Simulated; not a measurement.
# Effect of biaxial strain +2.71 %, plane normal [001], relaxed out of plane on YN

Consider YN in the rock salt structure (space group Fm-3m, No. 225; a = 4.8957 Å). Axes: x, y, z lie along the cube axes.

The change: biaxial strain +2.71 %, plane normal [001], relaxed out of plane (Cartesian); in-plane vectors clamped, the third vector and the atoms free.

The values are results of r2SCAN (PAW; 500 eV plane waves; no SOC), not measurements. k-mesh 12×12×12 (Γ-centred); smearing 0.05 eV (Fermi–Dirac).

```csv
quantity,base,changed,shift
volume per atom,14.67 Å³,15.27 Å³,+0.60 Å³
space group,Fm-3m (No. 225),I4/mmm (No. 139),–
energy relative to the base (free energy F),0 meV/atom,+23 meV/atom,+23 meV/atom
"pressure (mean of the normal stresses, compression positive)",0.00 GPa,-5.72 GPa,-5.72 GPa
band gap,0.58 eV,0.46 eV,-0.12 eV
gap character,–,"indirect, Γ → M",–
smallest direct gap,0.98 eV,0.99 eV,+0.004 eV
electron mass,"1.3 mₑ along k, 0.15 mₑ across (at X)","1.2 mₑ along k, 0.16 mₑ across (at X)",–
hole mass,–,"0.17 mₑ out of plane, 1.1 mₑ in plane (at Γ)",–
"valence-band top at Γ (three highest levels, from the VBM)","0.00, 0.00, 0.00 eV","0.00, -0.16, -0.16 eV",–
"valley order (the lowest conduction-band minima on the path, energy above the VBM, named in the base's zone)",X along ⟨100⟩ 0.58 eV,X along [001] 0.46 eV; X along [100] 0.58 eV,–
out-of-plane strain,–,-1.32 %,–
ratio −ε⊥/ε∥,–,0.49,–
mean in-plane stress (compression positive),–,-8.6 GPa,–
```

Effective masses come from finite differences of ±0.01 Å⁻¹. Along k means along the line from Γ to the band edge. Stability against distortions was not tested. Labels are those of the standard path for the cell's own space group.
